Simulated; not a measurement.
## fcc La (0 0 1) on monoclinic HfO2 (1 0 0) (film strained to the substrate, faces as cut)

A periodic stack without vacuum, fcc La (0 0 1) on monoclinic HfO2 (1 0 0) (film strained to the substrate, faces as cut): substrate slab Hf8O20, film La8, surface cells [[0, 1], [-1, 0]] and [[0, -1], [2, 1]], film strained by -1.4 and +1.3 %, faces O/O and La/La as cut (like faces can put a slab off its formula).

The start was prepared with a machine-learned potential, and the result is one local minimum, with the in-plane cell held and forces under 0.04 eV/Å; the film can end far from its bulk form.

These are PBE (plane waves to 420 eV, PAW) values and carry that method's errors. No spin–orbit coupling; the runs are not spin-polarised; PBE gaps are too small against experiment. Its k-point mesh 6×6×1, Fermi–Dirac width 0.05 eV.

```
Item                                                                                        Value
--------------------------------------------------------------------------------  ---------------
interface area                                                                            27.9 Å²
period                                                                                    22.19 Å
gaps between the outermost planes at the two interfaces                           1.21 and 0.66 Å
Hf–La contacts across the interfaces within 1.22 times the sum of covalent radii  16, mean 3.68 Å
La–O contacts across the interfaces within 1.22 times the sum of covalent radii   16, mean 2.36 Å
```

```
CELL_PARAMETERS angstrom
      5.35245     0.00014    -0.01175
      0.00001     5.21184     0.04862
      1.28938     2.38129    22.21129
ATOMIC_POSITIONS crystal
  Hf 0.29861 0.34986 0.23186
  Hf 0.98311 0.36450 0.10706
  Hf 0.48304 0.88937 0.10705
  Hf 0.79858 0.77947 0.23185
  O  0.49475 0.64736 0.18377
  O  0.80307 0.03189 0.14484
  O  0.30312 0.18399 0.14493
  O  0.99483 0.52993 0.18381
  O  0.58869 0.06332 0.01956
  O  0.71969 0.59937 0.06567
  O  0.21944 0.69538 0.06570
  O  0.08868 0.27728 0.01964
  Hf 0.08731 0.23312 0.46207
  Hf 0.78973 0.22572 0.33582
  Hf 0.28979 0.80008 0.33585
  Hf 0.58734 0.66700 0.46208
  O  0.27955 0.54692 0.41105
  O  0.60551 0.91327 0.38073
  O  0.10546 0.06786 0.38071
  O  0.77954 0.40402 0.41106
  O  0.52863 0.04900 0.26842
  O  0.56103 0.52535 0.29302
  O  0.06102 0.54313 0.29305
  O  0.02860 0.04409 0.26837
  O  0.33592 0.41801 0.52051
  O  0.32568 0.93331 0.50155
  O  0.83592 0.42397 0.52052
  O  0.82582 0.92749 0.50156
  La 0.53486 0.56559 0.72511
  La 0.03478 0.07209 0.72516
  La 0.06984 0.66468 0.57521
  La 0.56985 0.12289 0.57520
  La 0.46812 0.46259 0.99002
  La 0.96823 0.90790 0.98998
  La 0.01286 0.51795 0.83348
  La 0.51279 0.01066 0.83351
```
